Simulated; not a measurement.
Starting structure for Al on the 1x1 (110) surface of bcc Mo, one in a 2x2 cell, started at the site 'bridge Mo-Mo (span 3.2 Å)'.

```
CELL_PARAMETERS angstrom
      5.47470     0.00000     0.00000
     -1.82490     5.16159     0.00000
      0.00000     0.00000    26.00000
ATOMIC_POSITIONS crystal
  Mo 0.25000 0.25000 0.37429
  Mo 0.25000 0.75000 0.37429
  Mo 0.75000 0.25000 0.37429
  Mo 0.75000 0.75000 0.37429
  Mo 0.00000 0.00000 0.45665
  Mo 0.00000 0.50000 0.45665
  Mo 0.50000 0.00000 0.45665
  Mo 0.50000 0.50000 0.45665
  Mo 0.25000 0.25000 0.54335
  Mo 0.25000 0.75000 0.54335
  Mo 0.75000 0.25000 0.54335
  Mo 0.75000 0.75000 0.54335
  Mo 0.00000 0.00000 0.62571
  Mo 0.00000 0.50000 0.62571
  Mo 0.50000 0.00000 0.62571
  Mo 0.50000 0.50000 0.62571
  Al 0.25000 0.25000 0.71571
```

Calculation: PBE (plane waves to 420 eV, PAW).

Set-up: 17 atoms, 6.5 Å thick at the start under the adsorbate (thin: gaps and levels are the slab's own); mesh 6x6x1; 0.1 eV smearing; dipole correction on; 8 atoms held, the rest relaxed; symmetry of the start imposed; no spin, no spin-orbit, no U, no dispersion correction. Held atoms (counted from 1): 1, 2, 3, 4, 5, 6, 7, 8.

Question: Which atoms move most when this structure relaxes, how far, and what energy is gained?

Answer: the energy falls by 0.36 eV. At the end it is bonded to 4 Mo. In PBE it is, or lies within 0.03 eV of, the lowest of the starts that converged. Moves over a fifth of the largest (Å, atoms counted from 1):

```
atom     Δx     Δy     Δz
----  -----  -----  -----
Al17   0.00   0.00  -0.35
Mo14   0.03  -0.02   0.07
Mo15  -0.03   0.02   0.07
```

Path of the relaxation:

| step | E − E_final (eV) | largest force component (eV/Å) |
|---|---|---|
| 1 | 0.360 | 1.394 |
| 2 | 0.077 | 0.865 |
| 3 | 0.030 | 0.602 |
| 4 | 0.001 | 0.073 |
| 5 | 0.000 | 0.020 |
